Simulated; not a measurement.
Consider Na3Sb (space group P6_3/mmc, No. 194).

```
CELL_PARAMETERS angstrom
      5.31225     0.00000     0.00000
     -2.65612     4.60054     0.00000
      0.00000     0.00000     9.45285
ATOMIC_POSITIONS crystal
  Sb 0.33333 0.66667 0.25000
  Sb 0.66667 0.33333 0.75000
  Na 0.00000 0.00000 0.25000
  Na 0.00000 0.00000 0.75000
  Na 0.33333 0.66667 0.58243
  Na 0.66667 0.33333 0.08243
  Na 0.33333 0.66667 0.91757
  Na 0.66667 0.33333 0.41757
```

Cartesian axes are those of the cell as printed.

Calculations: unnamed code, PBEsol, PAW, cutoff 420 eV, no SOC.

The change: every lattice vector is stretched by 0.75 %, atoms relaxed at fixed cell.

**Question.** Predict the stress tensor and what it implies for the stiffness.

**Answer.** Stress of the strained cell less that of the base (GPa, compression positive):
```
  -0.45    0.00    0.00
   0.00   -0.45    0.00
   0.00    0.00   -0.41
```

Then B = −ΔP/(ΔV/V₀) with ΔV/V₀ = 0.0227 gives secant stiffness values (nonlinear terms included at this strain): B (at held cell shape, above the free-shape value) ≈ 19 GPa.

Whether these cells are dynamically stable was not tested.
